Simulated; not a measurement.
We consider BN (R3m, No. 160; start mp-13150; rhombohedral boron nitride, flat layers in ABC stacking), described by PBEsol (plane waves, PAW).

Run with plane-wave cutoff 520 eV, 16×16×16 k mesh, Fermi–Dirac smearing 0.01 eV, scalar-relativistic PAW data made under PBE.

Cell (relaxed with PBE-D3(BJ)):

BN is taken in the trigonal space group R3m, hexagonal axes (No. 160), Pearson symbol hR2. Conventional cell: a = b = 2.5062 Å, c = 9.8872 Å, α = β = 90.00°, γ = 120.00°. B on 3a is coordinated by 3 N at 1.447 Å (trigonal planar). N on 3a is coordinated by 3 B at 1.447 Å (trigonal planar). (Neighbours: up to the widest gap in distance over summed covalent radii, below 1.35, at either atom.)
(The calculation used a cell of 2 atoms; values per cell refer to that cell.)

### Question
What does this level give for the band gap, smallest direct gap on the k points sampled and direct gap at Γ?

### Answer

* **band gap**: 4.06 eV (indirect)
* **smallest direct gap on the k points sampled**: 4.67 eV
* **direct gap at Γ**: 6.37 eV

Note: cell and atoms aren't relaxed at this level (pressure -0.2 GPa); the spacing of the layers is that of PBE-D3(BJ), and PBEsol itself has no dispersion term.

Static lattice: no zero-point or thermal effects.
